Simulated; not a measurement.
A self-consistent single point of CaBi₂ (Cmcm, 6 atoms in the cell) with the unnamed code.

Method of the run: PBEsol, PAW files made with PBE (plane waves; the unnamed code).

```xyz
6
Lattice="2.3891 -8.6203 0.0000 2.3891 8.6203 0.0000 0.0000 0.0000 4.5592" Properties=species:S:1:pos:R:3 pbc="T T T"
Ca     2.3891    -6.8709     3.4194
Ca     2.3891     6.8709     1.1398
Bi     2.3891    -1.1000     3.4194
Bi     2.3891     1.1000     1.1398
Bi     2.3891     4.2093     3.4194
Bi     2.3891    -4.2093     1.1398
```

Reference input (self-consistent single point, DFT, PBEsol, plane waves, PAW files made with PBE): basis.ecutwfc = 420 eV; kpoints.mp_grid.grid = 5 5 5; hamiltonian.xc = pbesol; hamiltonian.pseudopotentials = {kind: paw} (the program's default PAW files); scf.occupations.method = cold; scf.occupations.width = 0.1 eV. This run's input differs from it in these lines:

Unnamed-code input:
```diff
@@ -15,3 +15,3 @@
 kpoints:
-  mp_grid: { grid: [5, 5, 5] }
+  mp_grid: { grid: [6, 6, 6] }
 hamiltonian:
@@ -20,3 +20,3 @@
 scf:
-  occupations: { method: cold, width: 0.1 }
+  occupations: { method: cold, width: 0.03 }
 output:
```

Output (repeated stretches shortened):

```
SCF iter   1: F=—  HF=-52572.949070 eV  |F-HF|=—  |Δ(HF+E_count)|=         —  Δρ=5.26e-2  dr2=1.99e1  ethr=3.10e-3  ⟨swp⟩=11.3  Hψ=12604  notcnv=0
all-band conjugate gradients solve this SCF's bands
preconditioner: auto → Kerker (q_TF=auto, 2.367 Å⁻¹)
SCF iter   2: F=—  HF=-52569.728549 eV  |F-HF|=—  |Δ(HF+E_count)|=    3.22e0  S|Δr|=    0.00e0  Δρ=1.90e-2  dr2=3.75e0  ethr=3.10e-3  ⟨swp⟩=3.4  Hψ=5942  notcnv=0  defer=126
   [... lines left out ...]
SCF iter   8: F=—  HF=-52568.859132 eV  |F-HF|=—  |Δ(HF+E_count)|=   7.40e-5  S|Δr|=    0.00e0  Δρ=3.05e-5  dr2=4.60e-6  ethr=5.18e-8  ⟨swp⟩=2.5  Hψ=3602  notcnv=0  defer=128
SCF iter   9: F=—  HF=-52568.859131 eV  |F-HF|=—  |Δ(HF+E_count)|=   7.37e-7  S|Δr|=    0.00e0  Δρ=1.07e-5  dr2=4.44e-7  ethr=5.76e-9  ⟨swp⟩=2.9  Hψ=4293  notcnv=0  defer=128
SCF iter  10: F=-52568.859131 eV  HF=-52568.859131 eV  |F-HF|=3.06e-8  |Δ(HF+E_count)|=   1.15e-7  S|Δr|=    0.00e0  Δρ=3.20e-6  dr2=5.36e-8  ethr=1.25e-10  ⟨swp⟩=14.1  Hψ=12056  notcnv=0
SCF 1 converged in 10 iterations: F = -52568.859131 eV  dr2 = 5.36e-8
Stability not checked (fill_not_monotonic)
Free energy (F): -52568.859131 eV
Internal energy: -52568.858307 eV  (E = F + TS)
E sigma→0 (E₀):  -52568.858857 eV
Entropy (-TS):   -0.000824 eV (-0.137 meV/atom)
Fermi energy:    9.944427 eV
--- Forces (eV/Å), atoms counted from 1 ---
  atom   1  Ca     0.00000000    -0.09212329     0.00000000
  atom   2  Ca     0.00000000     0.09212329     0.00000000
  atom   3  Bi     0.00000000    -0.03209560     0.00000000
  atom   4  Bi     0.00000000     0.03209560     0.00000000
  atom   5  Bi     0.00000000    -0.08858474     0.00000000
  atom   6  Bi     0.00000000     0.08858474     0.00000000
--- Stress (GPa, compression-positive) ---
       -1.887380       0.000000       0.000000
        0.000000      -1.516406       0.000000
        0.000000       0.000000      -1.974252
  P = ⅓ Tr σ = -1.7927 GPa (-17.927 kbar)
  The stress holds the Pulay correction. Without it, at fixed plane waves, as pw.x and ABINIT print it: P = -1.8009 GPa
```

The run converged in 10 iterations. Against the reference run the free energy hardly moves (within 1 meV/atom), the pressure goes from -1.63 to -1.79 GPa and the largest force goes from 0.103 to 0.092 eV/Å. That hides larger changes: the force on Ca rises from 0.032 to 0.092 eV/Å, while that on the first Bi pair (atoms 3 and 4) falls from 0.103 to 0.032 eV/Å. So forces and stress in this metal are not converged with k-mesh and smearing at these settings, though the free energy barely moves.

The starting cell comes from a database of computed structures (which also holds hypothetical and non-ambient phases and stackings), without a prior relaxation at this level. The unnamed code's pressure includes its estimate of the finite-basis (Pulay) stress.
